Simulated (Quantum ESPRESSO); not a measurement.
Output of a Quantum ESPRESSO run (abridged):

```
     file Co.pbe-n-rrkjus_psl.1.0.0.UPF: wavefunction(s)  3D renormalized
     file Sn.pbe-dn-rrkjus_psl.1.0.0.UPF: wavefunction(s)  5S 4D renormalized
     file Sb.pbe-n-rrkjus_psl.1.0.0.UPF: wavefunction(s)  5S renormalized

     Message from routine setup:
     using ibrav=0 with symmetry is DISCOURAGED, use correct ibrav instead
     G-vector sticks info
     --------------------
     sticks:   dense  smooth     PW     G-vecs:    dense   smooth      PW
     Sum        1393     931    265               100801    54803    8447

     bravais-lattice index     =            0
     lattice parameter (alat)  =       7.8423  a.u.
     unit-cell volume          =     995.3873 (a.u.)^3
     number of atoms/cell      =            9
     number of atomic types    =            3
     number of electrons       =        83.00
     number of Kohn-Sham states=           50
     kinetic-energy cutoff     =      55.0000  Ry
     charge density cutoff     =     330.0000  Ry
     scf convergence threshold =      1.0E-11
     mixing beta               =       0.5000
     number of iterations used =            8  plain     mixing
     Exchange-correlation= PBESOL
                           (   1   4  10   8   0   0   0)

     crystal axes: (cart. coord. in units of alat)
               a(1) = (   1.000000   0.000000   0.000000 )
               a(2) = (  -0.500000   0.866025   0.000000 )
               a(3) = (   0.000000   0.000000   2.383067 )

     reciprocal axes: (cart. coord. in units 2 pi/alat)
               b(1) = (  1.000000  0.577350 -0.000000 )
               b(2) = (  0.000000  1.154701  0.000000 )
               b(3) = (  0.000000 -0.000000  0.419627 )

     ./Co.pbe-n-rrkjus_psl.1.0.0.UPF
     Pseudo is Ultrasoft + core correction, Zval =  9.0
     Using radial grid of 1193 points,  6 beta functions with:
     Q(r) pseudized with 0 coefficients

     ./Sn.pbe-dn-rrkjus_psl.1.0.0.UPF
   [... lines left out ...]
         2        Co     tau(   2) = (  -0.0000000   0.5773503   0.3086072  )
         3        Co     tau(   3) = (  -0.0000000   0.5773503   0.8902663  )
         4        Co     tau(   4) = (  -0.0000000   0.5773503   1.4928010  )
         5        Co     tau(   5) = (   0.0000000   0.0000000   0.0000000  )
         6        Sn     tau(   6) = (   0.5000000   0.2886751   0.0000000  )
         7        Sn     tau(   7) = (   0.5000000   0.2886751   1.1915337  )
         8        Sb     tau(   8) = (   0.0000000   0.0000000   1.7623736  )
         9        Sb     tau(   9) = (   0.0000000   0.0000000   0.6206937  )

     number of k points=    24  Marzari-Vanderbilt smearing, width (Ry)=  0.0073
                       cart. coord. in units 2pi/alat
        k(    1) = (   0.0000000   0.0000000   0.0000000), wk =   0.0041152
        k(    2) = (   0.0000000   0.0000000   0.1398758), wk =   0.0082305
        k(    3) = (   0.0000000   0.1283001   0.0000000), wk =   0.0246914
   [... 21 lines left out ...]

     Dense  grid:   100801 G-vectors     FFT dimensions: (  45,  45, 120)

     Smooth grid:    54803 G-vectors     FFT dimensions: (  40,  40,  90)

     Initial potential from superposition of free atoms

     starting charge      82.9947, renormalised to      83.0000
     Self-consistent Calculation

     iteration #  1     ecut=    55.00 Ry     beta= 0.50
     Davidson diagonalization with overlap
     ethr =  1.00E-02,  avg # of iterations =  2.0

     total energy              =    -741.97035246 Ry
     estimated scf accuracy    <       3.31501950 Ry

     total magnetization       =     5.46 Bohr mag/cell
     absolute magnetization    =     5.84 Bohr mag/cell

     iteration #  2     ecut=    55.00 Ry     beta= 0.50
     Davidson diagonalization with overlap
     ethr =  3.99E-03,  avg # of iterations =  7.3

     total energy              =    -736.48666562 Ry
     estimated scf accuracy    <     149.05360578 Ry

     total magnetization       =     4.08 Bohr mag/cell
     absolute magnetization    =     4.64 Bohr mag/cell

     iteration #  3     ecut=    55.00 Ry     beta= 0.50
     Davidson diagonalization with overlap
     ethr =  3.99E-03,  avg # of iterations =  8.2

     total energy              =    -741.35875709 Ry
     estimated scf accuracy    <      70.39978183 Ry

   [... lines left out ...]
     Davidson diagonalization with overlap
     ethr =  1.00E-13,  avg # of iterations =  4.3

     total energy              =    -743.88176352 Ry
     estimated scf accuracy    <          2.3E-11 Ry

     total magnetization       =     4.16 Bohr mag/cell
     absolute magnetization    =     4.86 Bohr mag/cell

     iteration # 27     ecut=    55.00 Ry     beta= 0.50
     Davidson diagonalization with overlap
     ethr =  1.00E-13,  avg # of iterations =  1.1

     Magnetic moment per site  (integrated on atomic sphere of radius R)
     atom   1 (R=0.238)  charge=  7.4002  magn=  1.0396
     atom   2 (R=0.238)  charge=  7.4002  magn=  1.0396
     atom   3 (R=0.238)  charge=  7.4187  magn=  0.9169
     atom   4 (R=0.238)  charge=  7.4187  magn=  0.9169
     atom   5 (R=0.238)  charge=  7.5817  magn=  0.5345
     atom   6 (R=0.238)  charge= 10.7694  magn= -0.0222
     atom   7 (R=0.238)  charge= 10.6836  magn= -0.0201
     atom   8 (R=0.256)  charge=  2.0313  magn= -0.0163
     atom   9 (R=0.256)  charge=  2.0313  magn= -0.0163
     End of self-consistent calculation

 ------ SPIN UP ------------

          k = 0.0000 0.0000 0.0000 (  6837 PWs)   bands (ev):

    -9.1597  -9.1004  -9.1004  -9.0814  -9.0814  -9.0107  -9.0056  -9.0056
    -8.9418  -8.9418  -0.0482   1.0507   2.0846   5.1659   6.7252   7.9853
     7.9853   8.7154   8.7154   8.7233   8.8439   8.8439   9.2402   9.3817
     9.3817   9.6342   9.6378   9.6378   9.9872   9.9872  10.2205  10.2205
    10.6208  10.6208  10.7170  10.9619  10.9619  11.2994  11.2994  12.5286
    13.0283  13.1580  13.1580  14.0121  14.1087  14.1087  14.8745  14.8745
    14.9068  15.8517

          k = 0.0000 0.0000 0.1399 (  6902 PWs)   bands (ev):

    -9.1601  -9.1007  -9.1007  -9.0815  -9.0815  -9.0111  -9.0060  -9.0060
    -8.9419  -8.9419   0.0994   0.6186   2.7669   4.2772   7.5481   8.0194
     8.0194   8.4938   8.4938   8.7941   9.0385   9.1308   9.1308   9.3241
     9.3858   9.3858   9.6164   9.6164   9.8298   9.8298  10.3406  10.3406
    10.5176  10.5176  10.9614  11.0274  11.0274  11.2676  11.2676  12.2755
    12.9899  13.3718  13.3718  13.8572  13.8572  14.5883  14.9214  14.9214
    14.9253  15.7617

   [... 22 blocks of this kind left out ...]

 ------ SPIN DOWN ----------

          k = 0.0000 0.0000 0.0000 (  6837 PWs)   bands (ev):

    -9.1709  -9.1125  -9.1125  -9.0923  -9.0923  -9.0201  -9.0141  -9.0141
    -8.9545  -8.9545  -0.0593   1.0411   2.0690   5.1483   6.8162   8.3680
     8.3680   9.1394   9.1394   9.2744   9.2744   9.3283   9.6652  10.2611
    10.2611  10.3091  10.4613  10.4613  10.7137  10.7137  11.0212  11.0212
    11.3544  11.4483  11.4483  11.9044  11.9044  12.3584  12.3584  13.0633
    13.4113  13.4113  13.4318  14.1330  14.5072  14.5072  14.9851  15.2378
    15.2378  16.1874

          k = 0.0000 0.0000 0.1399 (  6902 PWs)   bands (ev):

    -9.1712  -9.1128  -9.1128  -9.0924  -9.0924  -9.0204  -9.0145  -9.0145
    -8.9547  -8.9547   0.0890   0.6064   2.7547   4.2645   7.6864   8.4018
     8.4018   8.9104   8.9104   9.1173   9.5862   9.5862   9.6304   9.9951
    10.1525  10.1525  10.4592  10.4592  10.6076  10.6076  11.1164  11.1164
   [... lines left out ...]
     the Fermi energy is    12.0429 ev
!    total energy              =    -743.88176352 Ry
   [... lines left out ...]
     xc contribution           =    -281.76357635 Ry
     ewald contribution        =    -451.83560835 Ry

     total magnetization       =     4.16 Bohr mag/cell
     absolute magnetization    =     4.86 Bohr mag/cell

     convergence has been achieved in  27 iterations

     Forces acting on atoms (cartesian axes, Ry/au):

     atom    1 type  1   force =     0.00000000    0.00000000    0.00175248
     atom    2 type  1   force =     0.00000000    0.00000000   -0.00175248
     atom    3 type  1   force =     0.00000000    0.00000000   -0.00068755
     atom    4 type  1   force =    -0.00000000   -0.00000000    0.00068755
     atom    5 type  1   force =     0.00000000    0.00000000    0.00000000
     atom    6 type  2   force =     0.00000000    0.00000000    0.00000000
     atom    7 type  2   force =     0.00000000    0.00000000    0.00000000
     atom    8 type  3   force =    -0.00000000    0.00000000    0.00514370
     atom    9 type  3   force =     0.00000000    0.00000000   -0.00514370

     Total force =     0.007746     Total SCF correction =     0.000002

          total   stress  (Ry/bohr**3)                   (kbar)     P=      -57.95
  -0.00038406   0.00000000   0.00000000          -56.50        0.00        0.00
   0.00000000  -0.00038406  -0.00000000            0.00      -56.50       -0.00
   0.00000000  -0.00000000  -0.00041369            0.00       -0.00      -60.86

   JOB DONE.
```

### Question
Reconstruct the input of this run.

### Answer
Other spellings and defaults could give the same log, and not every line can be read from it. The input that was run (DFT, PBEsol, plane waves, PSlibrary ultrasoft (PBE) pseudopotentials):

```fortran
&CONTROL
   calculation = 'scf'
   prefix = 'scf'
   outdir = './tmp'
   pseudo_dir = './'
   tprnfor = .true.
   tstress = .true.
/
&SYSTEM
   ibrav = 0
   nat = 9
   ntyp = 3
   ecutwfc = 55
   ecutrho = 330
   occupations = 'smearing'
   smearing = 'cold'
   degauss = 0.0073499
   nspin = 2
   starting_magnetization(1) = 0.333
   input_dft = 'pbesol'
/
&ELECTRONS
   conv_thr = 1.0e-11
   mixing_beta = 0.5
/
ATOMIC_SPECIES
Co    58.9332  Co.pbe-n-rrkjus_psl.1.0.0.UPF
Sn   118.7100  Sn.pbe-dn-rrkjus_psl.1.0.0.UPF
Sb   121.7600  Sb.pbe-n-rrkjus_psl.1.0.0.UPF
CELL_PARAMETERS {angstrom}
   4.14994993     0.00000000     0.00000000
  -2.07497496     3.59396206     0.00000000
   0.00000000     0.00000000     9.88961000
ATOMIC_POSITIONS {crystal}
Co    0.33333333    0.66666667    0.87050000
Co    0.33333333    0.66666667    0.12950000
Co    0.33333333    0.66666667    0.37358000
Co    0.33333333    0.66666667    0.62642000
Co    0.00000000    0.00000000    0.00000000
Sn    0.66666667    0.33333333    0.00000000
Sn    0.66666667    0.33333333    0.50000000
Sb    0.00000000    0.00000000    0.73954000
Sb    0.00000000    0.00000000    0.26046000
K_POINTS {automatic}
9 9 3  0 0 0
```

The starting cell comes from a database of computed structures (which also holds hypothetical and non-ambient phases and stackings), without a prior relaxation at this level. The magnetic order is the one reached from the typed start; others were not searched systematically. With a pressure of about -6 GPa the cell is away from its equilibrium volume at this level.
